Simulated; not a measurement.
ZnSe in the zinc blende type, held in plane at the (001) lattices named and relaxed along the normal at PBE; tensile side. Left out are strains over 5 %, unequal in-plane strains and gaps under 0.1 eV.

All values below come from PBE (plane waves to 420 eV, PAW). Spin–orbit coupling is left out; with elements this heavy it can move edges by tenths of an eV.

| in-plane lattice of | in-plane strain (%) | PBE gap (eV) |
|---|---|---|
| GaAs | 0.2600 | 1.13 |
| Ge | 0.5900 | withheld |
| ZnSe +1 % | 1.010 | 1.07 |
| Ge +1 % | 1.600 | 1.02 |
| BeTe +3 % | 1.770 | 1.01 |
| ZnSe +2 % | 2.010 | 0.99 |
| MgS +3 % | 2.380 | 0.96 |
| Ge +2 % | 2.600 | 0.94 |
| ZnSe +3 % | 3.010 | 0.91 |
| InP | 3.970 | 0.84 |
| HgS | 4.530 | 0.80 |
| MgSe | 4.580 | 0.80 |

Problem. Fit y = a + b x to the rows shown by least squares, with x the second column and y the third, and predict the withheld row.

Solution. The fit gives a = 1.145 and b = -0.0766, with a root-mean-square miss of 0.004 on the rows shown. At x = 0.5900 it predicts 1.10; the run gives 1.10, a miss of 0.00.
